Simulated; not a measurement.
Consider InAs in the zinc blende structure (space group F-43m, No. 216; a = 6.186 Å).

The other end (x = 1) is InP in the zinc blende structure (space group F-43m, No. 216): 26.46 Å³/atom, gap 0.44 eV.

All numbers come from an electronic-structure code, PBE, PAW, cutoff 420 eV, scalar-relativistic without spin-orbit coupling.

It is then changed as follows: a fraction x = 0.75 of the As sites is given to P, ordered in a cell of 8 atoms (starting symmetry P-4m2) and fully relaxed.

Tabulated Pauling electronegativity and covalent radius: As 2.18, 1.19 Å; P 2.19, 1.07 Å.

Starting cell:

```xyz
8
Lattice="0.0000 -3.0089 -3.0089 0.0000 -3.0089 3.0089 -12.0357 0.0000 0.0000" Properties=species:S:1:pos:R:3 pbc="T T T"
P     -7.5223    -1.5045    -1.5045
P     -4.5134    -1.5045     1.5045
P     -1.5045    -1.5045    -1.5045
As   -10.5312    -4.5134    -1.5045
In     0.0000     0.0000     0.0000
In    -9.0268    -3.0089     0.0000
In    -6.0178     0.0000     0.0000
In    -3.0089    -3.0089     0.0000
```

Task: How does this affect the deviation of the volume from the linear?

Result: The deviation of the volume from the linear (Vegard-type) interpolation amounts to -0.1 %.

Task: Estimate the effect on the gap character.

Result: The gap character (in this cell's own zone, which can be folded) comes out as direct at Γ.

Task: What happens to the valence-band top at Γ?

Result: The valence-band top at Γ (three highest levels, from the VBM) comes out as 0.00, 0.00, -0.04 eV.

These are small ordered cells, not random alloys; other orderings at the same x differ. No phonon test of stability was made. All final runs are without spin polarisation. A zero or small gap of In4AsP3 and InAs can be the functional's error rather than a property of the material. k-point labels follow each cell's own Brillouin zone.
